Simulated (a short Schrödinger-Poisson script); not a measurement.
Gated Al0.25Ga0.75N/GaN polarisation-induced gas

Stack: gated Al0.25Ga0.75N/GaN polarisation-induced gas, at 77 K.

```tsv
layer	material	thickness (nm)	Na (cm⁻³)
1	Al0.25Ga0.75N	10	-
2	GaN	6000	7e15
```

Constants are typed, rounded textbook-type inputs, not results; the design itself was drawn at random and stands for no fabricated device. Al0.25Ga0.75N: permittivity 9.35, conduction-band edge (eV) 0.336, gap (eV) 3.91, electron mass (mₑ) 0.23, Nv at 300 K (cm⁻³) 4.6e19. GaN: permittivity 9.5, conduction-band edge (eV) 0, gap (eV) 3.43, Nv at 300 K (cm⁻³) 4.6e19.

Channel valleys (confinement mass, in-plane density-of-states mass, number): Γ 0.2, 0.2, 1. At the gate the conduction-band edge of layer 1 lies 1.17 eV − eVg above the Fermi level of the channel; the field vanishes at the back. Sheet of polarisation charge: +1.2e13 e/cm² at 10 nm from the gate. The barrier under the gate holds no holes. Gaps are held at their typed values at every temperature. Mesh 0.08 nm at interfaces.

From a short Schrödinger-Poisson script (our own, NumPy): 1D Poisson equation in equilibrium, electrons quantum, Hartree plus LDA exchange-correlation (BenDaniel-Duke, 40 states a valley, the channel's in-plane mass for all, wave functions free to enter the barrier), parabolic valleys, classical holes, full ionisation, no traps, pinning or gate leakage.

| Vg (V) | electrons (cm⁻²) | in the channel layer | C (μF/cm²) | Γ E0 (meV) | Γ E1 (meV) |
|---|---|---|---|---|---|
| 0.5 | 8.43e12 | 7.67e12 | 0.764 | -99.6 | 10.4 |
| 0.35 | 7.71e12 | 7.09e12 | 0.759 | -91.6 | 14.5 |
| 0.2 | 7.00e12 | 6.50e12 | 0.754 | -83.5 | 18.9 |
| 0.05 | 6.30e12 | 5.90e12 | 0.749 | -75.2 | 23.4 |
| -0.1 | 5.60e12 | 5.28e12 | 0.744 | -67.0 | 27.9 |
| -0.25 | 4.91e12 | 4.66e12 | 0.740 | -58.7 | 32.1 |
| -0.4 | 4.22e12 | 4.04e12 | 0.735 | -50.4 | 36.2 |
| -0.55 | 3.53e12 | 3.40e12 | 0.729 | -42.3 | 39.9 |
| -0.7 | 2.85e12 | 2.77e12 | 0.723 | -34.1 | 43.3 |
| -0.85 | 2.18e12 | 2.13e12 | 0.715 | -26.0 | 46.3 |
| -1 | 1.52e12 | 1.49e12 | 0.705 | -17.7 | 48.8 |
| -1.15 | 8.62e11 | 8.50e11 | 0.688 | -8.7 | 51.3 |
| -1.3 | 2.35e11 | 2.33e11 | 0.638 | 4.2 | 56.2 |

Gate voltages with under 1e6 electrons/cm² are left out.

Subbands count from the Fermi level.
